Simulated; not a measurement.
Base system: Re in the diamond structure (space group Fd-3m, No. 227; a = 5.651 Å; a hypothetical phase, not in the database extracts checked).

(Cell as relaxed with PBE.)

Levels (PAW): PBE (420 eV, no spin-orbit coupling); PBEsol (420 eV, no spin-orbit coupling).

Each level relaxes its own structure.

| base | PBE | PBEsol |
|---|---|---|
| volume per atom | 22.56 Å³ | 21.88 Å³ |
| lattice parameter a | 5.651 Å | 5.594 Å |
| band gap | zero | zero |

Modification: cell and atoms relaxed at a pressure of 0.3 GPa.

```csv
quantity,PBE,PBEsol
band gap,zero,…
shortest interatomic distance,2.446 Å,…
```

### Question
Given the PBE results, estimate those of PBEsol.

### Answer

- band gap, PBEsol: zero
- shortest interatomic distance, PBEsol: 2.421 Å

PBE's shortest interatomic distance lies 0.025 Å above PBEsol's (1.0 %); the two agree on the band gap. Neither level is exact; PBEsol is the comparison here, not a measurement.

Load acts through the strain it causes; cell and atoms are relaxed under it. No phonon test of stability was made. All final runs are without spin polarisation.
